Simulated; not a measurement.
## K3MoF6 (space group Fm-3m, No. 225; ferromagnetic; a cell from a computed database, its experimental status unchecked)

```
CELL_PARAMETERS angstrom
      0.00000     4.48957     4.48957
      4.48957     0.00000     4.48957
      4.48957     4.48957     0.00000
ATOMIC_POSITIONS crystal
  K  0.50000 0.50000 0.50000
  K  0.75000 0.75000 0.75000
  K  0.25000 0.25000 0.25000
  Mo 0.00000 0.00000 0.00000
  F  0.77324 0.22676 0.77324
  F  0.22676 0.77324 0.22676
  F  0.77324 0.22676 0.22676
  F  0.22676 0.77324 0.77324
  F  0.77324 0.77324 0.22676
  F  0.22676 0.22676 0.77324
```

Level of theory: PBEsol, scalar-relativistic without spin-orbit coupling. k-mesh 9×9×9 (Γ-centred); smearing 0.05 eV (Fermi–Dirac).

```yaml
volume_per_atom: 18.10 Å³
density: 3.00 g/cm³
band_gap: 1.28 eV, indirect, W → Γ
electron_mass: 0.57 mₑ
magnetic_state: ferromagnetic
total_energy: -1425.706 eV/atom (σ→0; compares only within this code and set-up)
```

The magnetic state is the one reached from the starting moments; the real material's order can differ, and small cells can't hold many antiferromagnetic ones. Masses are band curvatures over ±0.01 Å⁻¹ around the edge. Whether these cells are dynamically stable was not tested.
